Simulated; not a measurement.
Functionals compared on the (001) surface of tetragonal PbTiO3 in its 1x1 cell (cut with top plane O, bottom plane Ti), relaxed from an ideal cut (the real face may reconstruct), with unlike faces, outermost plane spacing 0.93 Å in the ideal cut (in the relaxation 3 O–Ti bonds formed, and the bottom layer's Ti moved from below its O plane to above it, reversing the polar displacement there), in the program (plane waves, PAW). The structure was relaxed with PBE; the other rows are single points on it, each with its references at the same level. The cell has a = 3.84 Å and c = 4.78 Å, PBE's well-known excess of tetragonality, far more stretched along c than the real crystal, so the surface energies are those of this stretched cell. LDA and PBEsol favour a much less stretched one, so their place below PBE here needn't hold in each functional's own cell; LDA usually gives higher surface energies than PBE. Cutoff 420 eV (500 eV for r2SCAN). The surface energy is the mean of two unlike faces. The crystal's polarization lies along the surface normal, so this energy also holds the cost of the depolarizing field and of the changed polarization inside the slab, and it depends on the slab's thickness (only one was run). HSE06 used the coarser mesh 4x4x1.

Model: 15-atom slab, O9Pb3Ti3, 12.6 Å thick at the start, 7x7x1 mesh, Fermi-Dirac 0.025 eV, dipole correction, all atoms relaxed; start symmetry kept, larger cells not searched; no spin, no spin-orbit, no U. These notes are the PBE run's.

```
functional  surface energy (J/m²)          rough cost of the single point
----------  ---------------------  --------------------------------------
PBE                          1.13                                       –
LDA                          0.85  about 27 core-seconds (a rough figure)
PBEsol                       0.91            very roughly 28 core-seconds
RPBE                         1.24                 roughly 25 core-seconds
r2SCAN                       1.13            very roughly 50 core-seconds
HSE06                        1.12           around 5 core-minutes (rough)
```

The program is a code for electronic structure.
